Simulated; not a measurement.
For HgO (P3₁21, No. 152, 6 atoms in the cell; start mp-7826; the cinnabar-type form, a measured phase beside orthorhombic HgO), PBE (plane waves, PAW) gives:

- lattice constant a = 3.809 Å
- lattice parameter c = 9.014 Å

### Question
What does PBE-D4 (PAW) give for the same quantities?

### Answer

- lattice constant a: 3.661 Å (falls by 3.9 %)
- lattice parameter c: 8.841 Å (falls by 1.9 %)

Changes are worked out from the printed values.

Unless a cell is named, each level is at its own relaxed cell (PBE 18.88, PBE-D4 17.10 Å³/atom).

Levels without +SOC leave out spin–orbit coupling, which shifts energies and cells of such heavy elements.

Caveats: the relaxation could not lower the start's symmetry, so the cell can be a saddle point above a distorted one (PBE, PBE-D4). The program's density-functional and Hartree–Fock values are scalar-relativistic unless marked +SOC, with PAW data made under PBE.

A start named mp-… is a Materials Project structure, which need not be a measured phase.
